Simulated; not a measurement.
Data:

```yaml
crystal:
  lattice:
    - [-2.23053, 2.25535, 3.38288]
    - [2.28016, -2.25535, 3.41581]
    - [2.23053, 2.25535, -3.38288]
  atoms:
    - { symbol: B, position: [0.25027, 0.74918, 0.49944] }
    - { symbol: As, position: [0.99956, 0.00124, 0.00082] }
    - { symbol: O, position: [0.13798, 0.02270, 0.43354] }
    - { symbol: O, position: [0.97614, 0.40920, 0.11941] }
    - { symbol: O, position: [0.59209, 0.71180, 0.56237] }
    - { symbol: O, position: [0.29395, 0.85588, 0.88442] }
```

A single point on BAsO4 with a change (tensor shear ε_xz = +0.73 %), its geometry relaxed with PBEsol.

Calculations: PBEsol, spin-orbit coupling included. Settings: 10×10×10 k-points, 0.05 eV Fermi–Dirac smearing.

Problem. What is the computed band gap?

Solution. 4.58 eV.

Problem. Estimate the gap character.

Solution. Indirect, Y → Γ.

Problem. What width of the top valence band does the calculation give?

Solution. 0.49 eV.

Single points use the geometry relaxed with PBEsol. The cells carry an imposed strain or load. Whether these cells are dynamically stable was not tested. The cell was made from BAsO$_{4}$ (space group I-4, No. 82) by this change: tensor shear ε_xz = +0.73 %.
